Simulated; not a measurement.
Results of revPBE (plane waves, PAW) for cubic perovskite PbTiO3 (cubic high-temperature phase).

Settings: plane-wave cutoff 520 eV, 8×8×8 k mesh, Fermi–Dirac smearing 0.01 eV, no spin polarisation, scalar-relativistic PAW data made under PBE.

Pressure at four volumes; x = ln(V/12.712 Å³). One pressure is withheld.

```csv
V (Å³/atom),x,P (GPa)
11.949,-0.0619,11.58
12.712,0.0000,0.00
13.221,0.0393,-5.85
13.475,0.0583,?
```

### Question
Pass a parabola P(x) through the three rows shown, estimate the bulk modulus and its pressure derivative near zero pressure, and predict the withheld pressure.

### Answer
Slopes between the rows: (0.00 − (11.58))/(0.0000 − (-0.0619)) = -187.08 and (-5.85 − (0.00))/(0.0393 − (0.0000)) = -148.85 GPa. Their difference over the span 0.1012 is c = 38.23/0.1012 = 377.8 GPa, so P(x) = 11.58 + (-187.08)(x − (-0.0619)) + 377.8 (x − (-0.0619))(x − (0.0000)). At the middle row B = −dP/dx = −[-187.08 + 377.8 × 0.0619] = 163.7 GPa, and B′ = dB/dP = 2c/B = 4.6. At x = 0.0583 the parabola gives -8.26 GPa; the run gives -8.32 GPa. The Birch–Murnaghan fit to the energies at all volumes has B0 = 163 GPa and B′ = 4.5.

Note: the relaxation could not lower the start's symmetry, so the cell can be a saddle point above a distorted one.

Spin–orbit coupling is not included; it can shift volumes and moduli of such heavy elements.
